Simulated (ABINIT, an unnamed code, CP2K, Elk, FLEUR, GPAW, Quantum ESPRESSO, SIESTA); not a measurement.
## Br (Cmce, 4 atoms in the cell) computed with different codes at matched settings

Self-consistent single point, at a second geometry (lattice scaled by 0.98). First geometry:

```yaml
crystal:
  lattice:
    - [2.24022, -3.33533, 0.00000]
    - [2.24022, 3.33533, 0.00000]
    - [0.00000, 0.00000, 8.72087]
  atoms:
    - { symbol: Br, position: [0.86100, 0.86100, 0.88900] }
    - { symbol: Br, position: [0.63900, 0.63900, 0.38900] }
    - { symbol: Br, position: [0.36100, 0.36100, 0.61100] }
    - { symbol: Br, position: [0.13900, 0.13900, 0.11100] }
```

Shared settings, as the unnamed code writes them: kpoints.mp_grid.grid = 5 5 2; scf.occupations.method = fermi_dirac; scf.occupations.width = 0.0007 Ry. Potentials and cutoffs stand in the table.

| code | model | ΔF from the first geometry (meV/atom) | pressure (GPa) | largest force (eV/Å) | gap on the mesh (eV) | cutoff |
|---|---|---|---|---|---|---|
| SIESTA | GGA PBE, numerical atomic orbitals DZP, PseudoDojo PBE standard norm-conserving potentials (rewritten from UPF to PSML) | 7.4 | 1.92 | 2.157 | 1.916 | grid 350 Ry |
| Elk | PBE, all-electron FP-LAPW, Elk's shipped species files, APW+lo basis with extra local orbitals | 36.8 | – | 1.298 | 1.997 | rgkmax 7.5 |
| CP2K | PBE, GPW, DZVP-MOLOPT-SR-GTH basis, GTH-PBE potentials (GTH_POTENTIALS) | 52.7 | 5.76 | 2.082 | 1.896 | grid 400 Ry |
| unnamed code | PBE, PAW files | 36.1 | 4.25 | 1.441 | 1.991 | default |
| Quantum ESPRESSO | PBE, PseudoDojo standard norm-conserving (PBE) pseudopotentials | 35.9 | 4.23 | 1.450 | 1.963 | 50 Ry |
| FLEUR | PBE, all-electron FLAPW (FLEUR), scalar-relativistic valence | 37.6 | – | 1.533 | 1.989 | Kmax 4 1/bohr |
| ABINIT | PBE, norm-conserving pseudopotentials (PseudoDojo nc-sr-05 PBE standard) | 35.9 | 4.22 | 1.450 | 1.963 | 23 Ha |
| GPAW | PBE, GPAW PAW datasets PBE (gpaw-data 1.0.1) | 40.0 | 4.61 | 1.620 | 1.985 | 600 eV |

A dash marks a value that a program does not give, or that is left out as unsure.

Gaps are read on the mesh.

The spread over the programs that give each value: ΔF from the first geometry within 45.3 meV/atom; pressure within 3.84 GPa; largest force within 0.859 eV/Å; gap on the mesh within 0.101 eV.

SIESTA and CP2K use small atom-centred bases, whose incompleteness enters pressures, forces and empty levels differently from a plane-wave cutoff. Elk and FLEUR treat all electrons, but the usual bases taken here (sphere radii, linearisation, local orbitals, empty states) were not tested for convergence, so the values are no reference for the others. The unnamed code's pressure is given at a fixed set of plane waves, as the other plane-wave codes print theirs. In the pressure, SIESTA (by 2.32) and CP2K (by 1.52) lie more than 1 GPa from the median of the plane-wave programs. In the force vectors, SIESTA (by 0.707), Elk (by 0.156), CP2K (by 0.634), FLEUR (by 0.083) and GPAW (by 0.170) lie more than 0.08 eV/Å from the median of the plane-wave programs.

The starting cell has typed, rounded lattice constants, without a prior relaxation at this level. Its lattice was rescaled by a random factor within 2.5 % of one. For this run, on top of that: lattice scaled by 0.98.

Keys are those of the unnamed code.
